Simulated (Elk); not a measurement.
A self-consistent single point of As (P-1, 2 atoms in the cell) with Elk.

Method of the run: PBE, all-electron FP-LAPW, Elk's shipped species files, APW+lo basis with extra local orbitals run with Elk.

The change in words: lattice scaled by 0.98. Reference geometry:
```
As
1.0
    1.87741     1.08392     3.70434
   -1.87741     1.08392     3.70434
    0.00000    -2.16785     3.70434
As
2
Direct
  0.21578   0.22546   0.22706
  0.78422   0.77454   0.77294
```

Reference input (self-consistent single point, DFT, PBE, all-electron FP-LAPW, Elk's shipped species files, APW+lo basis with extra local orbitals): xctype = 20; rgkmax = 7.5; swidth = 0.00367493 Ha; ngridk = 7 7 7; gmaxvr = 14 1/bohr; nxlo = 2; lorbcnd = true; rmtscf = 0.91; lmaxi = 3; maxscl = 100. This run's input differs from it in these lines:

```diff
@@ -31,5 +31,5 @@
 avec
-    3.5477904473    2.0483177698    7.0001824033
-   -3.5477904473    2.0483177698    7.0001824033
-    0.0000000000   -4.0966355395    7.0001824033
+    3.4768350346    2.0073520887    6.8601781336
+   -3.4768350346    2.0073520887    6.8601781336
+    0.0000000000   -4.0147028407    6.8601785247
```

Output, abridged:

```
│ Self-consistent loop started │
│ Loop number : 1 │
 total energy                :     -4528.70918849
│ Loop number : 2 │
 total energy                :     -4528.66013734
RMS change in Kohn-Sham potential (target) :   0.1452920373     (  0.1000000000E-05)
Absolute change in total energy (target)   :   0.4905115355E-01 (  0.1000000000E-03)
│ Loop number : 3 │
 total energy                :     -4525.79374071
RMS change in Kohn-Sham potential (target) :   0.7754796041E-01 (  0.1000000000E-05)
Absolute change in total energy (target)   :    2.878659424     (  0.1000000000E-03)
│ Loop number : 4 │
   [... lines left out ...]
Absolute change in total energy (target)   :   0.3438945223E-03 (  0.1000000000E-03)
│ Loop number : 13 │
 total energy                :     -4522.34867420
RMS change in Kohn-Sham potential (target) :   0.2624072194E-07 (  0.1000000000E-05)
Absolute change in total energy (target)   :   0.1048617023E-03 (  0.1000000000E-03)
│ Loop number : 14 │
 total energy                :     -4522.34867366
RMS change in Kohn-Sham potential (target) :   0.1337091048E-07 (  0.1000000000E-05)
Absolute change in total energy (target)   :   0.2675797987E-04 (  0.1000000000E-03)
Convergence targets achieved

│ Loop number : 15 │

Energies :
 Fermi                       :     0.272099591377
 total energy                :     -4522.34867403

Density of states at Fermi energy :    3.926854610
 (states/Hartree/unit cell)

Estimated indirect band gap :   0.1210735575E-01
 from k-point      4 to k-point     92
Estimated direct band gap   :   0.1870239314E-01
 at k-point     36

Charges :
 core                        :    36.00000000
 valence                     :    30.00000000
 interstitial                :    4.276574130
 muffin-tins (core leakage)
  species :    1 (As)
   atom    1                 :    30.86171294     (  0.5309739350E-03)
   atom    2                 :    30.86171294     (  0.5309739350E-03)
 total in muffin-tins        :    61.72342587
 total calculated charge     :    65.98316176
 total charge                :    66.00000000
 error                       :   0.1683824264E-01

│ Self-consistent loop stopped │
```

The run converged in 15 iterations. The count includes the last loop, which Elk runs after its targets are met. Against the reference run the free energy goes up by 40.6 meV/atom.

The starting cell comes from a database of computed structures (which also holds hypothetical and non-ambient phases and stackings), without a prior relaxation at this level. Its atoms were displaced at random from the sites of space group no. 166. For this run, on top of that: lattice scaled by 0.98. Values depend on the basis (sphere radii, cutoffs, local orbitals), which need not be converged. The log's line on a gap gives a spacing of levels on this mesh, which the program prints for metals too.
